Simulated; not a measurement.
CsPbBr3 under a change: tensor shear ε_xy = +1.00 %

Consider CsPbBr₃ in the cubic perovskite structure (space group Pm-3m, No. 221; a = 5.8721 Å). Axes: x, y, z lie along the cube axes.

Perturbation: tensor shear ε_xy = +1.00 % (engineering shear γ = 0.0200); the atoms relax in the strained cell.

The values are results of DFT with PBEsol, PAW potentials and a 420 eV plane-wave cutoff, spin-orbit coupling left out, not measurements. Γ-centred 6×6×6 mesh, Fermi–Dirac width 0.05 eV.

The volume per atom hardly moves (40.49 Å³ against 40.50 Å³ in the base) and the space group becomes Cmmm (No. 65) (base: Pm-3m (No. 221)). The energy hardly moves and the pressure (mean of the normal stresses, compression positive) remains 0.00 GPa. The band gap drops by 0.03 eV, from 1.43 eV to 1.40 eV and the gap character is direct at T. The valley order (the lowest conduction-band minima on the path, energy above the VBM, named in the base's zone) becomes R along [111] 1.40 eV; M along [101] 2.00 eV (a minimum only along the sheared cell's k-path, which differs from the base's, and not a new valley); Γ 2.88 eV (base: R along ⟨111⟩ 1.43 eV; Γ 2.88 eV) and the stress (xx, yy, zz, yz, xz, xy; compression positive) amounts to (0.00, 0.00, 0.00, 0.00, 0.00, -0.08) GPa.

Final structure:

```xyz
5
Lattice="5.8721 0.0587 0.0000 0.0587 5.8721 0.0000 0.0000 0.0000 5.8721" Properties=species:S:1:pos:R:3 pbc="T T T"
Cs     0.0000     0.0000     0.0000
Pb     2.9654     2.9654     2.9360
Br     2.9360     0.0294     2.9360
Br     0.0294     2.9360     2.9360
Br     2.9654     2.9654     0.0000
```

With Pb present, leaving out spin-orbit coupling can change the band edges. Whether these cells are dynamically stable was not tested. Many cubic perovskites are stable only at high temperature; tilts and polar distortions were not tested. This is not the structure that CsPbBr3 has at room temperature and ambient pressure. k-point labels follow each cell's own Brillouin zone.
